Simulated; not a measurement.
Start from TiC in the rock salt structure (space group Fm-3m, No. 225; a = 4.261 Å; relaxed with 0.1 eV smearing). Axes: x, y, z lie along the cube axes.

All numbers come from LDA (plane waves to 420 eV, PAW, without spin-orbit coupling).

Base values:

- Shortest interatomic distance = 2.130 Å

The change: the cell is compressed by 0.50 % along z with no lateral relaxation, atoms relaxed at fixed cell.

Predict the new energy relative to the base.

The energy goes up by 0.4 meV/atom.

The cells carry an imposed strain or load. Whether these cells are dynamically stable was not tested. The final runs are not spin-polarised.

The program is a code for electronic structure.
